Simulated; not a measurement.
Functionals compared on the (11-21) surface of hexagonal La2O3 in its 1x1 cell (cut with top plane La + O, bottom plane La + O), outermost plane spacing 0.20 Å in the ideal cut (in the relaxation 4 La–O bonds formed; 4 La–O bonds broke), in the program (plane waves, PAW). The structure was relaxed with PBE; the other rows are single points on it, each with its references at the same level. Cutoff 420 eV (500 eV for r2SCAN). Ionisation potential less electron affinity is the bulk band gap; PBE's edges come from a band calculation, the others move with the bulk's levels on the slab's mesh.

Model: 35-atom slab, La14O21, 12.6 Å thick at the start, 4x4x1 mesh, Fermi-Dirac 0.025 eV, dipole correction, all atoms relaxed; no symmetry held; no spin, no spin-orbit, no U. These notes are the PBE run's.

```json
[
 {"functional": "PBE", "surface energy (J/m²)": "0.92", "ionisation potential (eV)": "4.33", "electron affinity (eV)": "0.49", "gap of the slab on its k-mesh (eV)": "2.90", "highest filled level below the top vacuum level (eV)": "4.17", "rough cost of the single point": "–"},
 {"functional": "LDA", "surface energy (J/m²)": "1.22", "ionisation potential (eV)": "4.69", "electron affinity (eV)": "0.95", "gap of the slab on its k-mesh (eV)": "2.97", "highest filled level below the top vacuum level (eV)": "4.51", "rough cost of the single point": "very roughly 4 core-minutes"},
 {"functional": "PBEsol", "surface energy (J/m²)": "1.06", "ionisation potential (eV)": "4.40", "electron affinity (eV)": "0.63", "gap of the slab on its k-mesh (eV)": "3.00", "highest filled level below the top vacuum level (eV)": "4.23", "rough cost of the single point": "roughly 3 core-minutes"},
 {"functional": "RPBE", "surface energy (J/m²)": "___", "ionisation potential (eV)": "___", "electron affinity (eV)": "___", "gap of the slab on its k-mesh (eV)": "___", "highest filled level below the top vacuum level (eV)": "___", "rough cost of the single point": "about 3 core-minutes (a rough figure)"},
 {"functional": "r2SCAN", "surface energy (J/m²)": "1.12", "ionisation potential (eV)": "4.46", "electron affinity (eV)": "0.21", "gap of the slab on its k-mesh (eV)": "3.38", "highest filled level below the top vacuum level (eV)": "4.31", "rough cost of the single point": "roughly 6 core-minutes"}
]
```

Fill in the missing entries.


- RPBE, surface energy (J/m²): 0.74
- RPBE, ionisation potential (eV): 4.18
- RPBE, electron affinity (eV): 0.28
- RPBE, gap of the slab on its k-mesh (eV): 2.78
- RPBE, highest filled level below the top vacuum level (eV): 4.03

The program is a first-principles code.
